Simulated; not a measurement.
A bare Fe wire along [111], 7 atoms a period, relaxed period 2.443 Å, atoms relaxed at each strain.

```csv
strain,energy (meV a period),axial force (nN)
-0.015,+19.8,-1.80
+0.015,+18.4,+1.54
```

These are PBE (plane waves to 420 eV, PAW) values and carry that method's errors. Mesh 1×1×26. Collinear spin, started with parallel moments, and moments remain. Periodic along z alone, with about 11 Å of vacuum beside it. An idealised model, cut from the bulk lattice. It keeps the symmetry and period of its start, so it need not be a minimum against all distortions. No Hubbard term is applied. Fermi–Dirac width 0.05 eV. Buckling under compression is shut out by symmetry and the short period. Energies are free energies at a Fermi–Dirac width of 0.05 eV, from the unstrained cell.

Largest distance between nuclei across the axis 4.5 Å.

Task: Work out the axial stiffness dF/dε in two ways, and what it means for a modulus.

Result: From the forces: (+1.54 − (-1.80))/0.030 = 111 nN. From the energies: (E₊ + E₋)/(ε² c) = 0.0382 eV/(0.015² × 2.443 Å) = 69.5 eV/Å = 111 nN. The two agree to within 1 %. A modulus needs an area, which is a convention at this size: a disc as wide as the nuclei (4.5 Å) gives 698 GPa, one 2.5 Å wider 288 GPa.
